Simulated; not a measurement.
Functionals compared on the (11-20) surface of wurtzite InN in its 1x1 cell (cut with top plane 2 In + 2 N, bottom plane 2 In + 2 N), outermost plane spacing 1.79 Å in the ideal cut, in the program (plane waves, PAW). The structure was relaxed with PBE; the other rows are single points on it, each with its references at the same level. Cutoff 420 eV (500 eV for r2SCAN). HSE06 used the coarser mesh 3x3x1.

Set-up: 28 atoms, In14N14, 10.7 Å thick at the start; mesh 5x4x1; 0.025 eV smearing; dipole correction on; all atoms relaxed; symmetry of the start imposed; no spin, no spin-orbit, no U. These notes are the PBE run's.

| functional | surface energy (J/m²) | rough cost of the single point |
|---|---|---|
| PBE | 1.25 | – |
| LDA | 1.52 | roughly 120 core-seconds |
| PBEsol | … | roughly 2.0 core-minutes |
| RPBE | 1.10 | roughly 2.0 core-minutes |
| r2SCAN | 1.48 | very roughly 4 core-minutes |
| HSE06 | 1.40 | around 40 core-minutes (rough) |

Problem. Fill in the missing entries.

Solution. 
- PBEsol, surface energy (J/m²): 1.39

The program is an electronic-structure code.
